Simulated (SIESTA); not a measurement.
A user runs SIESTA on Ca (Fm-3m, 1 atom in the cell) and asks whether the run is sound. The aim is a self-consistent single point with DFT, GGA PBE, numerical atomic orbitals DZP, PseudoDojo PBE standard norm-conserving potentials (rewritten from UPF to PSML).

Cell that was meant: a = 3.9560 Å, b = 3.9560 Å, c = 3.9560 Å, α = 60.00°, β = 60.00°, γ = 60.00°.

Part of the input:

```
XC.authors                   PBE
PAO.BasisSize                DZP
PAO.EnergyShift              0.01 Ry
PAO.SplitNorm                0.001
PAO.SplitTailNorm            false
MeshCutoff                   300 Ry
%block kgrid.MonkhorstPack
   10   0   0  0.0
```

Log, with long lists cut:

```
reinit: Reading from file input.fdf

reinit: System Name: Ca
reinit: System Label: Ca

   [... lines left out ...]

outcell: Cell vector modules (Ang)   :    3.956026    3.956026    3.956026
outcell: Cell angles (23,13,12) (deg):     60.0000     60.0000     60.0000
outcell: Cell volume (Ang**3)        :     43.7787
new_DM -- step:     1
Initializing Density Matrix...

Attempting to read DM from file... Failed...
DM filled with atomic data:

InitMesh: MESH = 36 x 36 x 36 = 46656
InitMesh: Mesh cutoff (required, used) =   300.000   343.305 Ry

stepf: Methfessel-Paxton step function
       Using Hermite-Gauss polynomials of order  0
        iscf     Eharris(eV)        E_KS(eV)     FreeEng(eV)     dDmax    Ef(eV) dHmax(eV)
   scf:    1    -1050.364359    -1052.054988    -1052.058426 26.708269 -2.846069  2.221547
   scf:    2    -1052.093751    -1052.074624    -1052.078111  2.073074 -2.868872  1.678979
   scf:    3    -1052.120038    -1052.099457    -1052.103084  5.588610 -2.936359  0.019307
   scf:    4    -1052.099364    -1052.099415    -1052.103048  0.203471 -2.943043  0.066468
   scf:    5    -1052.099495    -1052.099458    -1052.103087  0.203575 -2.940899  0.001399
mix: Pulay -- inversion failed, > SVD [rank/size] 2 / 4
   scf:    6    -1052.099458    -1052.099458    -1052.103087  0.004321 -2.940853  0.000018
mix: Pulay -- inversion failed, > SVD [rank/size] 2 / 5
   scf:    7    -1052.099458    -1052.099458    -1052.103087  0.000040 -2.940853  0.000004
SCF Convergence by DM+H criterion
max |DM_out - DM_in|         :     0.0000400164
max |H_out - H_in|      (eV) :     0.0000039977
SCF cycle converged after 7 iterations

Using DM_out to compute the final energy and forces

siesta: E_KS(eV) =            -1052.0995

siesta: E_KS - E_eggbox =     -1052.0995

siesta: Atomic forces (eV/Ang):
     1    0.000000    0.000000    0.000000
   Tot    0.000000    0.000000    0.000000
   Max    0.000000
   Res    0.000000    sqrt( Sum f_i^2 / 3N )
   Max    0.000000    constrained

Stress tensor Voigt[x,y,z,yz,xz,xy] (kbar):      -36.47      -36.47      -36.47       -0.01       -0.01       -0.01
(Free)E + p*V (eV/cell)    -1051.1065
Target enthalpy (eV/cell)    -1052.1031

siesta: Program's energy decomposition (eV):
   [... lines left out ...]
siesta: FreeEng =     -1052.103087
   [... lines left out ...]
siesta:    -0.000009   -0.022763   -0.000009
siesta:    -0.000009   -0.000009   -0.022763

siesta: Cell volume =         43.778664 Ang**3

siesta: Pressure (static):
siesta:                Solid            Molecule  Units
siesta:           0.00024793          0.00024793  Ry/Bohr**3
siesta:           0.02276344          0.02276344  eV/Ang**3
siesta:          36.47105262         36.47105262  kBar
```

Can these results be used? Check the input.

The run is not sound. The fault is a split norm that is too small. The second zeta is cut where the first orbital's tail holds this norm, so with too small a value the two zetas are nearly the same and the second adds little freedom. To fix it, use the usual split norm. The run converged in 7 iterations without an error; against the sound input the free energy goes up by 41.3 meV/atom and the pressure goes from 3.48 to 3.65 GPa. The full log also holds: “* WARNING: effective split_norm is quite small. Orbitals will be very similar.”.

The sound input it was made from differs as follows (other fixes are possible):
```diff
-PAO.SplitNorm                0.001
-PAO.SplitTailNorm            false
```

With that input, the run converged in 7 iterations: free energy E − TS -1052.1444 eV; Fermi level (on the code's own zero) -3.00 eV; pressure 3.48 GPa (DFT, GGA PBE, numerical atomic orbitals DZP, PseudoDojo PBE standard norm-conserving potentials (rewritten from UPF to PSML)).

On the sound input: the starting cell comes from a database of computed structures (which also holds hypothetical and non-ambient phases and stackings), without a prior relaxation at this level. Its lattice was rescaled by a random factor within 2.5 % of one. Values carry the incompleteness of an atom-centred basis: this DZP set has no 3d orbitals on Ca, which take part in the metal's bonding, so the pressure isn't reliable in absolute terms. With a pressure of about 3 GPa the cell is away from its equilibrium volume at this level.
